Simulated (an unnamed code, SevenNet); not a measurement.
## Equilibrium lattice constant a of Hf3N4 (I-43d, No. 220) at several levels of theory

No measured value is used here.

| level (code) | value (Å) |
|---|---|
| SevenNet-0 | 6.717 |
| LDA (unnamed code) | 6.596 |
| PBE (unnamed code) | (withheld) |
| PBEsol (unnamed code) | 6.652 |
| PBE-D3(BJ) (unnamed code) | 6.679 |
| PBE-D4 (unnamed code) | (withheld) |
| r²SCAN (unnamed code) | 6.708 |

### Question
Complete the blanks.

### Answer

- PBE (unnamed code), value (Å): 6.734
- PBE-D4 (unnamed code), value (Å): 6.690

Density-functional levels without +SOC have no spin–orbit coupling. SevenNet-0, LDA, PBE, PBEsol, PBE-D3(BJ), PBE-D4, r²SCAN: the relaxation could not lower the start's symmetry, so the cell can be a saddle point above a distorted one. The unnamed code's density-functional and Hartree–Fock values are scalar-relativistic unless marked +SOC, with PAW data made under PBE.

Machine-learned potentials (SevenNet-0) are trained on DFT data: a solid inside that data is no test of them.
